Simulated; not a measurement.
Mg vacancy + N on the O site (V_Mg+N_O) in rock-salt MgO (the name describes the start): one set of geometries, relaxed with PBE, evaluated (PAW, plane waves to 420 eV, 500 eV under r2SCAN) with PBE, r2SCAN.

Cell and caveats: 64-site cell; 2×2×2 shifted k-points; start: the Mg site; O 2.13 Å away; charged states image-corrected; finite-size errors of tenths of an eV; relaxed from one start, so a lower configuration may exist; flagged in the runs: a doubtful potential alignment, a strain field that reaches the edge of the cell.

```csv
quantity,PBE,r2SCAN
host gap (eV),4.46,___
ε(0/−1) above the VBM (eV),0.41,___
"neutral formation energy against hcp Mg, N2 molecule in a box, O2 molecule in a box (eV)",13.07,___
largest moment on one atom at charge 0 (μB),1.42,___
largest moment on one atom at charge −1 (μB),1.15,___
```

**Question.** Given the lower rungs, what does r2SCAN give?

**Answer.** 
- host gap (eV), r2SCAN: 5.34
- ε(0/−1) above the VBM (eV), r2SCAN: 0.43
- neutral formation energy against hcp Mg, N2 molecule in a box, O2 molecule in a box (eV), r2SCAN: 13.90
- largest moment on one atom at charge 0 (μB), r2SCAN: 1.57
- largest moment on one atom at charge −1 (μB), r2SCAN: 1.28

The program is a quantum-chemistry and plane-wave code.
